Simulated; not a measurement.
1T (CdI2-type) CoBr2, treated with PBE-D4 (PAW).

Run with plane-wave cutoff 500 eV, spin-polarised start, scalar-relativistic PAW data made under PBE.

Computed at the level's own relaxed cell.

### Question
Predict the volume per atom, lattice parameter a and lattice parameter c.

### Answer

- volume per atom: 23.95 Å³/atom
- lattice parameter a: 3.693 Å
- lattice parameter c: 6.083 Å

Note: the magnetic order was assumed, not searched for or taken from measurement.

Static lattice: no zero-point or thermal effects.

The result took very roughly 80 core-seconds.
